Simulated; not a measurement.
The reference is BeS in the zinc blende structure (space group F-43m, No. 216).

```yaml
crystal:
  lattice:
    - [0.00000, 2.43806, 2.43806]
    - [2.43806, 0.00000, 2.43806]
    - [2.43806, 2.43806, 0.00000]
  atoms:
    - { symbol: Be, position: [0.00000, 0.00000, 0.00000] }
    - { symbol: S, position: [0.25000, 0.25000, 0.25000] }
```

Cartesian axes are those of the cell as printed.

Calculations: PBE, spin-orbit coupling left out.

Before the change:

```
Quantity    Result
--------  --------
Pressure  0.0 kbar
```

Perturbation: tensile biaxial strain of 1.50 % in the plane normal to [001], as in epitaxy on a mismatched substrate; the out-of-plane cell vector and the atoms relax.

Q: What does the calculation give for the ratio −ε⊥/ε∥ after the change?

A: The ratio −ε⊥/ε∥ amounts to 0.78.

Q: What happens to the hole mass?

A: The hole mass comes out as 0.34 mₑ out of plane, 0.57 mₑ in plane (at Γ).

Q: Predict the new pressure.

A: The pressure (mean of the normal stresses, compression positive) goes from zero to -16.2 kbar.

The levels and masses belong to the bands next to the band gap. Masses are band curvatures over ±0.01 Å⁻¹ around the edge. No phonon test of stability was made.
